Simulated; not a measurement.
```
CELL_PARAMETERS angstrom
      7.78778     0.00000     0.00000
      0.00000     3.89389     0.00000
      0.00000     0.00000    32.67054
ATOMIC_POSITIONS crystal
  S  0.25000 0.00000 0.00047
  P  0.75000 0.00000 0.00016
  Ga 0.25000 0.50000 0.04417
  Ga 0.75000 0.50000 0.04003
  P  0.99718 0.50000 0.08400
  P  0.50282 0.50000 0.08400
  Ga 0.00223 0.00000 0.12608
  Ga 0.49777 0.00000 0.12608
  P  0.25000 0.00000 0.16871
  P  0.75000 0.00000 0.16765
  Ga 0.25000 0.50000 0.21071
  Ga 0.75000 0.50000 0.20986
  P  0.99886 0.50000 0.25237
  P  0.50114 0.50000 0.25237
  Ga 0.99887 0.00000 0.29448
  Ga 0.50113 0.00000 0.29448
  P  0.25000 0.00000 0.33609
  P  0.75000 0.00000 0.33702
  Ga 0.25000 0.50000 0.37803
  Ga 0.75000 0.50000 0.37930
  P  0.00320 0.50000 0.42075
  P  0.49680 0.50000 0.42075
  Ga 0.98844 0.00000 0.46260
  Ga 0.51156 0.00000 0.46260
  S  0.25000 0.00000 0.50367
  P  0.75000 0.00000 0.50629
  Zn 0.25000 0.50000 0.54775
  Zn 0.75000 0.50000 0.54524
  S  0.00136 0.50000 0.58784
  S  0.49864 0.50000 0.58784
  Zn 0.00204 0.00000 0.62900
  Zn 0.49796 0.00000 0.62900
  S  0.25000 0.00000 0.67061
  S  0.75000 0.00000 0.66951
  Zn 0.25000 0.50000 0.71165
  Zn 0.75000 0.50000 0.71072
  S  0.99870 0.50000 0.75225
  S  0.50130 0.50000 0.75225
  Zn 0.99844 0.00000 0.79336
  Zn 0.50156 0.00000 0.79336
  S  0.25000 0.00000 0.83378
  S  0.75000 0.00000 0.83507
  Zn 0.25000 0.50000 0.87466
  Zn 0.75000 0.50000 0.87637
  S  0.00405 0.50000 0.91668
  S  0.49595 0.50000 0.91668
  Zn 0.99000 0.00000 0.95791
  Zn 0.51000 0.00000 0.95791
```

Computed with PBE (plane waves to 420 eV, PAW). Scalar-relativistic, without spin–orbit coupling; PBE gaps are too small against experiment. Its k-point mesh 3×6×1, Fermi–Dirac width 0.01 eV.

Q: This cell holds two materials in layers. Name them, and give its gap.

A: A (001) superlattice of 6 double layers of GaP and 6 of ZnS (both in the zinc blende type), in-plane lattice that of GaP; at each interface one plane holds the two anions half and half, in a 2x1 pattern; the cell holds S12P12Ga12Zn12.
The PBE gap of the superlattice over the mesh and listed points off it is 1.03 eV.
